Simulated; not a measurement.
```xyz
28
Lattice="4.0496 0.0000 0.0000 -2.0248 3.5070 0.0000 0.0000 0.0000 45.6165" Properties=species:S:1:pos:R:3 pbc="T T T"
Ga     0.0000     2.3380    -0.1003
P      0.0000     2.3380     2.2994
Ga     2.0248     1.1690     3.0509
P      2.0248     1.1690     5.4542
Ga     0.0000     2.3380     6.2056
P      0.0000     2.3380     8.6089
Ga     2.0248     1.1690     9.3601
P      2.0248     1.1690    11.7635
Ga     0.0000     2.3380    12.5148
P      0.0000     2.3380    14.9185
Ga     2.0248     1.1690    15.6702
P      2.0248     1.1690    18.0761
Ga     0.0000     2.3380    18.8231
As     0.0000     2.3380    21.3204
Ga     2.0248     1.1690    22.1616
As     2.0248     1.1690    24.6562
Ga     0.0000     2.3380    25.4975
As     0.0000     2.3380    27.9922
Ga     2.0248     1.1690    28.8337
As     2.0248     1.1690    31.3286
Ga     0.0000     2.3380    32.1700
As     0.0000     2.3380    34.6651
Ga     2.0248     1.1690    35.5063
As     2.0248     1.1690    38.0013
Ga     0.0000     2.3380    38.8427
As     0.0000     2.3380    41.3370
Ga     2.0248     1.1690    42.1780
As     2.0248     1.1690    44.6699
```

Levels used, each named beside its values: PBE (plane waves to 420 eV, PAW); r2SCAN (plane waves to 500 eV, PAW); HSE06 (plane waves to 420 eV, PAW). Geometries and values that name no level are of the first. Scalar-relativistic, without spin–orbit coupling; PBE gaps are too small against experiment. Its k-point mesh 9×9×1, Fermi–Dirac width 0.01 eV. HSE06 ran on meshes of its own (6×6×3); its edges and gaps are taken over the mesh and over extra points off it, mostly where PBE has its edges.

Task: This cell holds two materials in layers. Name them, and give its gap and band alignment.

Result: A (0001) superlattice of 6 layers of GaP and 8 of GaAs (both in the wurtzite type), in-plane lattice that of GaAs; the cell holds Ga14P6As8 (GaP and GaAs held in this type, which need not be the stable form). Offsets are the edge of GaAs less that of GaP.
| Quantity | Value |
|---|---|
| strain of bulk GaP held on this lattice, in plane and along the normal | +4.33 %, then -1.32 % |
| PBE gap of the superlattice over the mesh and listed points off it | 0.17 eV |
| slope of the mean potential energy in GaP | -0.8 MV/cm × e |
| slope of the mean potential energy in GaAs | +0.6 MV/cm × e |
| r2SCAN gap of the superlattice over the mesh and listed points off it | 0.47 eV |
| valence offset, GaAs less GaP (PBE) | +0.39 eV |
| valence offset, GaAs less GaP (HSE06 edges on the PBE line-up) | +0.43 eV |
| conduction offset, GaAs less GaP (HSE06 edges on the PBE line-up) | +0.21 eV |
| alignment (HSE06 edges on the PBE line-up) | type II (staggered) |
